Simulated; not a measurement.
Take TiO$_{2}$ in the anatase structure (space group I4_1/amd, No. 141; a = 3.799 Å, c = 9.701 Å) as the base. Axes: x, y, z lie along a, b, c of the conventional cell.

Level of theory: PBE (PAW, without spin-orbit coupling).

It is then changed as follows: a pure shear with ε_xz = ε_zx = 0.0200, atoms relaxed at fixed cell.

Predict the stress tensor and what it implies for the stiffness.

Stress of the strained cell less that of the base (GPa, compression positive):
```
   0.08    0.00   -1.93
   0.00   -0.40    0.00
  -1.93    0.00   -0.01
```

Then −Δσ/γ with γ = 2ε = 0.0400 gives secant stiffness values (nonlinear terms included at this strain): C55 ≈ 48 GPa.

No phonon test of stability was made. The final runs are not spin-polarised.
